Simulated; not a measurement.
Cell and atoms of partly ordered In8Ga8Zn8O34 on rock-salt TiN (001): Atoms 1 to 64 are the crystal's; the lateral cell is the crystal's, and c was relaxed. No test for moments was run.

```
Ga4In4Ti16Zn4N16O17
1.0
    8.49380     0.00000     0.00000
    0.00000     8.49380     0.00000
    0.00000     0.00000    19.61767
N Ti In Ga Zn O
32 32 8 8 8 34
Direct
  0.23438   0.24821   0.01699
  0.98348   0.99841   0.02090
  0.23250   0.75065   0.01994
  0.98613   0.49761   0.02082
  0.73667   0.24681   0.01965
  0.48680   0.00194   0.02069
  0.73592   0.74964   0.01688
  0.48883   0.50177   0.01970
  0.23890   0.99848   0.12364
  0.98903   0.24747   0.12461
  0.23927   0.49827   0.12384
  0.98804   0.74820   0.12395
  0.73854   0.99776   0.12329
  0.48885   0.24855   0.12249
  0.73878   0.49830   0.12380
  0.48902   0.74913   0.12490
  0.24221   0.24618   0.23478
  0.99164   0.99684   0.23559
  0.24194   0.74735   0.23543
  0.99173   0.49611   0.23590
  0.74275   0.24643   0.23605
  0.49262   0.99746   0.23434
  0.74258   0.74700   0.23663
  0.49225   0.49719   0.23378
  0.24963   0.99496   0.33958
  0.99593   0.24225   0.34081
  0.24437   0.49568   0.33689
  0.99667   0.74636   0.33915
  0.74320   0.99509   0.33985
  0.49631   0.24271   0.34074
  0.74302   0.49536   0.33942
  0.49588   0.75226   0.33946
  0.97990   0.24656   0.00828
  0.23299   0.99838   0.01362
  0.97951   0.75042   0.01320
  0.23021   0.50066   0.01671
  0.49093   0.24770   0.01258
  0.73621   0.99952   0.00951
  0.49022   0.75475   0.02086
  0.74170   0.49673   0.01565
  0.98794   0.99921   0.12678
  0.23841   0.24658   0.12624
  0.98912   0.49622   0.12712
  0.23688   0.74986   0.12669
  0.48984   0.00143   0.12524
  0.73935   0.24661   0.12766
  0.48919   0.49687   0.12514
  0.73957   0.74889   0.12713
  0.99231   0.24456   0.23410
  0.24402   0.99692   0.23220
  0.99098   0.74831   0.23298
  0.24138   0.49646   0.23238
  0.49291   0.24391   0.23169
  0.74005   0.99609   0.23317
  0.49331   0.75157   0.23172
  0.74233   0.49722   0.23259
  0.99257   0.99398   0.34559
  0.25519   0.23745   0.34302
  0.99600   0.49583   0.34546
  0.24723   0.75274   0.34342
  0.50134   0.99303   0.36039
  0.73930   0.24436   0.34234
  0.49377   0.49893   0.34424
  0.74567   0.74614   0.34798
  0.45230   0.74846   0.72971
  0.75347   0.78054   0.62996
  0.49418   0.52280   0.88731
  0.90923   0.96664   0.77349
  0.19350   0.82746   0.64062
  0.22492   0.24049   0.88833
  0.70159   0.49631   0.48496
  0.31376   0.18908   0.54738
  0.21702   0.76279   0.89551
  0.77164   0.43514   0.72164
  0.13215   0.52748   0.76778
  0.47883   0.46129   0.61064
  0.00765   0.77742   0.47408
  0.06567   0.48454   0.59980
  0.00537   0.23448   0.45966
  0.56977   0.90029   0.85846
  0.91400   0.16007   0.62420
  0.23462   0.18309   0.71356
  0.75765   0.24098   0.87121
  0.84013   0.63994   0.86046
  0.58381   0.12328   0.70187
  0.25393   0.49595   0.46140
  0.42873   0.79953   0.50474
  0.66013   0.11665   0.51628
  0.73715   0.23912   0.76560
  0.23070   0.99124   0.91412
  0.24804   0.50977   0.91660
  0.71789   0.04573   0.61013
  0.49310   0.98478   0.77706
  0.71277   0.01578   0.90944
  0.48198   0.51956   0.43613
  0.30105   0.94540   0.55959
  0.57331   0.65299   0.56079
  0.27752   0.46238   0.56314
  0.22359   0.73431   0.44586
  0.40381   0.22842   0.65359
  0.79365   0.72186   0.44700
  0.56205   0.32136   0.54474
  0.62245   0.69483   0.81808
  0.47439   0.26990   0.91010
  0.99802   0.74534   0.91465
  0.00494   0.47470   0.44471
  0.97921   0.24431   0.91412
  0.01042   0.70655   0.56763
  0.77796   0.25394   0.44901
  0.25099   0.69445   0.80422
  0.44754   0.76888   0.91869
  0.05612   0.24634   0.55515
  0.20551   0.32377   0.78789
  0.73265   0.47126   0.91347
  0.87939   0.39594   0.63991
  0.52237   0.98765   0.45347
  0.56881   0.51294   0.69601
  0.91511   0.53968   0.77849
  0.07100   0.03713   0.68463
  0.23621   0.24823   0.44317
  0.99339   0.99532   0.44508
  0.16379   0.57468   0.67712
```

Method: PBE, scalar-relativistic without spin-orbit coupling (plane waves to 420 eV, PAW).

The film was packed at random, melted and quenched on the CHGNet potential while the crystal's atoms were held, annealed with the faces free, and all was then relaxed with DFT. O and N atoms were pushed apart under 1.9 Å during the dynamics, to hinder bonds among them. The hot cell started wider than the set density and was brought back towards it in steps. It is the lowest in DFT energy of 8 quenches. It is a model cell: composition and starting density were chosen by hand. No dispersion term was used.

Cut-offs for bonds: N-N 1.70 Å, N-Ti 2.60 Å, N-In 2.56 Å, N-Ga 2.32 Å, N-Zn 2.32 Å, N-O 1.64 Å, Ti-Ti 3.12 Å, Ti-In 3.12 Å, Ti-Ga 2.90 Å, Ti-Zn 2.90 Å, Ti-O 2.26 Å, In-In 3.12 Å, In-Ga 2.90 Å, In-Zn 2.90 Å, In-O 2.86 Å, Ga-Ga 2.68 Å, Ga-Zn 2.68 Å, Ga-O 2.42 Å, Zn-Zn 2.68 Å, Zn-O 2.36 Å, O-O 1.58 Å. Two cations that share two anions don't count as bonded, nor two that share one unless they lie closer than Ti-Ti 3.04 Å, Ti-In 3.04 Å, Ti-Ga 2.82 Å, Ti-Zn 2.82 Å, In-In 3.04 Å, In-Ga 2.82 Å, In-Zn 2.82 Å, Ga-Ga 2.61 Å, Ga-Zn 2.61 Å, Zn-Zn 2.61 Å.

Which bonds join crystal and film, and how many per nm² of interface (two interfaces a cell)?

Ti-O: 16 (11.1 per nm²), N-In: 1 (0.7 per nm²).

Give the coordination and bond lengths of the film's atoms.


```yaml
Mean coordination of In by anions: 4.50 (1 with 2, 1 with 3, 2 with 4, 1 with 5, 3 with 6); 2 close contacts or bonds to cations besides
Mean coordination of Ga by anions: 4.50 (4 with 4, 4 with 5)
Mean coordination of Zn by anions: 4.00 (1 with 3, 6 with 4, 1 with 5)
Mean coordination of O: 3.50 (17 with 3, 17 with 4)
Mean Ga-O bond: 1.957 Å (spread 0.097 Å, 36 counted)
Mean In-O bond: 2.275 Å (spread 0.147 Å, 35 counted)
Mean Zn-O bond: 2.034 Å (spread 0.077 Å, 32 counted)
Mean In-In close contact: 2.887 Å (spread 0.000 Å, 1 counted)
Bond angle at In: mean 103.5°, spread 28.5°
Bond angle at Ga: mean 107.6°, spread 22.8°
Bond angle at Zn: mean 109.0°, spread 17.8°
Bond angle at O: mean 111.6°, spread 15.2°
```
